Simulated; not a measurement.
Migration barriers of dopant-vacancy pairs in metallic hosts: PBE bands (plane waves to 420 eV, PAW, climbing-image NEB) beside r2SCAN single points (500 eV) at the PBE geometries. Forward barriers of single hops from the lowest site run, static nuclei, no finite-size correction. The rows are a random draw from the bands that converged and passed our checks of state and shape. Saddle orders were checked for a part of the study's bands only and are not shown. Vacancies start on their lattice site; split forms were not set up. Spin-orbit coupling is left out.

```json
[
 {"Defect": "Ti-vacancy pair (Ti on W, W vacant) in bcc W, charge 0", "Route": "Ti changes places with the vacancy (Ti-vacancy distance between ideal sites 2.76 Å throughout)", "Hop (Å), direction in the unit cell": "2.56 along (0.47, 0.47, 0.46)", "End over start, densest mesh run (eV)": "0.00", "Cell and PBE mesh": "36 sites, 2×2×3 shifted", "r2SCAN k-points": "same mesh", "PBE (eV)": "1.02", "r2SCAN (eV)": "…"},
 {"Defect": "Cu-vacancy pair (Cu on Al, Al vacant) in fcc Al, charge 0", "Route": "a nearby Al jumps into the vacancy (Cu-vacancy distance between ideal sites 2.86 Å throughout)", "Hop (Å), direction in the unit cell": "2.66 along (-0.46, 0.46, 0.00)", "End over start, densest mesh run (eV)": "0.00", "Cell and PBE mesh": "32 sites, 4×4×4 shifted", "r2SCAN k-points": "same mesh", "PBE (eV)": "0.40", "r2SCAN (eV)": "0.50"},
 {"Defect": "Os-vacancy pair (Os on Ru, Ru vacant) in hcp Ru, charge 0", "Route": "Os changes places with the vacancy (Os-vacancy distance between ideal sites 2.66 Å throughout)", "Hop (Å), direction in the unit cell": "2.62 along (-0.64, -0.32, 0.50)", "End over start, densest mesh run (eV)": "0.00", "Cell and PBE mesh": "36 sites, 2×2×2 shifted along c", "r2SCAN k-points": "same mesh", "PBE (eV)": "2.74", "r2SCAN (eV)": "2.78"},
 {"Defect": "Pt-vacancy pair (Pt on Mo, Mo vacant) in bcc Mo, charge 0", "Route": "Pt changes places with the vacancy (Pt-vacancy distance between ideal sites 2.74 Å throughout)", "Hop (Å), direction in the unit cell": "2.27 along (0.42, 0.42, 0.41)", "End over start, densest mesh run (eV)": "0.00", "Cell and PBE mesh": "36 sites, 2×2×3 shifted", "r2SCAN k-points": "same mesh", "PBE (eV)": "0.57", "r2SCAN (eV)": "0.65"},
 {"Defect": "Zn-vacancy pair (Zn on Al, Al vacant) in fcc Al, charge 0", "Route": "a nearby Al jumps into the vacancy (Zn-vacancy distance between ideal sites 2.86 Å throughout)", "Hop (Å), direction in the unit cell": "2.77 along (-0.48, 0.48, 0.00)", "End over start, densest mesh run (eV)": "0.00", "Cell and PBE mesh": "32 sites, 4×4×4 shifted", "r2SCAN k-points": "same mesh", "PBE (eV)": "0.56", "r2SCAN (eV)": "0.67"},
 {"Defect": "Cu-vacancy pair (Cu on Al, Al vacant) in fcc Al, charge 0", "Route": "Cu changes places with the vacancy (Cu-vacancy distance between ideal sites 2.86 Å throughout)", "Hop (Å), direction in the unit cell": "2.97 along (0.00, 0.52, 0.52)", "End over start, densest mesh run (eV)": "0.00", "Cell and PBE mesh": "32 sites, 4×4×4 shifted", "r2SCAN k-points": "same mesh", "PBE (eV)": "0.48", "r2SCAN (eV)": "0.52"},
 {"Defect": "Sn-vacancy pair (Sn on Mo, Mo vacant) in bcc Mo, charge 0", "Route": "Sn changes places with the vacancy (Sn-vacancy distance between ideal sites 2.74 Å throughout)", "Hop (Å), direction in the unit cell": "2.14 along (0.39, 0.39, 0.40)", "End over start, densest mesh run (eV)": "0.00", "Cell and PBE mesh": "36 sites, 2×2×3 shifted", "r2SCAN k-points": "same mesh", "PBE (eV)": "0.44", "r2SCAN (eV)": "0.57"},
 {"Defect": "Au-vacancy pair (Au on Al, Al vacant) in fcc Al, charge 0", "Route": "Au changes places with the vacancy (Au-vacancy distance between ideal sites 2.86 Å throughout)", "Hop (Å), direction in the unit cell": "2.71 along (0.00, 0.47, 0.47)", "End over start, densest mesh run (eV)": "0.00", "Cell and PBE mesh": "32 sites, 3×3×3 shifted", "r2SCAN k-points": "same mesh", "PBE (eV)": "0.42", "r2SCAN (eV)": "…"}
]
```

Q: Fill in the missing entries.

A: 
- Ti-vacancy pair (Ti on W, W vacant) in bcc W, charge 0, r2SCAN (eV): 1.06
- Au-vacancy pair (Au on Al, Al vacant) in fcc Al, charge 0, r2SCAN (eV): 0.45
